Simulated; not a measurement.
```
CELL_PARAMETERS angstrom
      5.02074    -0.00097     0.07282
     -2.51091     4.34756     0.10918
     -1.92684     1.95762    25.12692
ATOMIC_POSITIONS crystal
  Si 0.17007 0.55608 0.07409
  Si 0.66047 0.50685 0.22043
  Si 0.63233 0.04273 0.14698
  O  0.43183 0.53159 0.04348
  O  0.71792 0.84294 0.19344
  O  0.92362 0.22969 0.10617
  O  0.97167 0.64280 0.02648
  O  0.56103 0.27856 0.17365
  O  0.32289 0.82001 0.11492
  Si 0.13541 0.40878 0.29357
  Si 0.64152 0.35785 0.44042
  Si 0.61184 0.88741 0.36670
  O  0.38824 0.36225 0.26479
  O  0.71117 0.69696 0.41267
  O  0.88210 0.07199 0.32171
  O  0.97614 0.54732 0.24859
  O  0.55723 0.13252 0.39368
  O  0.29554 0.65057 0.33807
  Si 0.10050 0.23850 0.51298
  Si 0.59651 0.69493 0.58651
  O  0.34721 0.20048 0.48052
  O  0.78417 0.54551 0.62241
  O  0.81752 0.90259 0.53546
  O  0.95267 0.41009 0.47245
  O  0.51517 0.90045 0.62137
  O  0.27337 0.43181 0.56322
  Pt 0.14204 0.16377 0.70474
  Pt 0.80558 0.49841 0.70032
  Pt 0.47227 0.82479 0.69961
  Pt 0.48123 0.11282 0.78859
  Pt 0.13307 0.44706 0.78801
  Pt 0.79118 0.77240 0.78993
  Pt 0.79592 0.05072 0.87888
  Pt 0.45775 0.37699 0.87676
  Pt 0.13642 0.72038 0.87323
  Pt 0.17041 0.99697 0.96359
  Pt 0.82742 0.33087 0.96437
  Pt 0.47426 0.64839 0.96437
```

The first 26 atoms are the substrate (SiO2-q), the rest the film (Pt).

Calculation: PBE (plane waves to 420 eV, PAW). Spin–orbit coupling is left out; the runs are not spin-polarised; PBE gaps are too small against experiment. Its k-point mesh 7×7×1, Fermi–Dirac width 0.05 eV.

### Question
Describe the bonding at the interfaces and give the barriers.

### Answer
A periodic stack without vacuum, fcc Pt (1 1 1) on alpha quartz (0 0 1) (film strained to the substrate, faces as cut): substrate slab Si8O18, film Pt12, surface cells [[1, 0], [0, 1]] and [[1, 1], [-2, 1]], film strained by +3.3 and +3.3 %, faces O/O and Pt/Pt as cut (like faces can put a slab off its formula).
The interface area is 21.8 Å² and the period is 25.07 Å. The gaps between the outermost planes at the two interfaces comes out as 1.94 and 1.56 Å. The O–Pt contacts across the interfaces within 1.22 times the sum of covalent radii is 5, mean 2.04 Å and the hole barrier (PBE, at the middle of a substrate layer that carries a field) comes out as 1.57 eV. The electron barrier (PBE, at the middle of a substrate layer that carries a field) is 4.11 eV and the slope of the mean potential energy in the substrate is +2.9 MV/cm × e.
